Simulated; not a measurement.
Functionals compared on SiH3 on the 1x1 (111) surface of fcc Cu, one in a 2x2 cell, started at the site 'bridge Cu-Cu (span 2.6 Å)', in the program (plane waves, PAW). The structure was relaxed with PBE; the other rows are single points on it, each with its references at the same level. Cutoff 420 eV (500 eV for r2SCAN).

Slab: 20 atoms, 6.2 Å thick at the start under the adsorbate (thin: gaps and levels are the slab's own); k 6x6x1, smearing 0.1 eV, dipole-corrected; 8 atoms held, the rest relaxed; no symmetry held; spin-polarised, no spin-orbit, no U, no dispersion correction. The starting moment vanished. At the end it is bonded to 3 Cu. In PBE it is, or lies within 0.03 eV of, the lowest of the starts that converged. These notes are the PBE run's. r2SCAN: The program's check for a lower electronic state was not made. Adsorption energies are against SiH4(g) − ½ H2(g). A negative adsorption energy means that the adsorbate is more stable on the surface than in its reference.

| functional | adsorption energy (eV) | work function of the top face (eV) | change of the work function (eV) | magnetic moment of the cell (μB) | rough cost of the single point |
|---|---|---|---|---|---|
| PBE | -0.31 | 4.60 | -0.17 | 0.00 | – |
| RPBE | (withheld) | (withheld) | (withheld) | 0.00 | very roughly 17 core-minutes |
| r2SCAN | -0.52 | 4.64 | -0.17 | 0.00 | very roughly 30 core-minutes |

Task: Some entries are withheld; supply them.

Result: 
- RPBE, adsorption energy (eV): 0.03
- RPBE, work function of the top face (eV): 4.53
- RPBE, change of the work function (eV): -0.08

The program is an electronic-structure code.
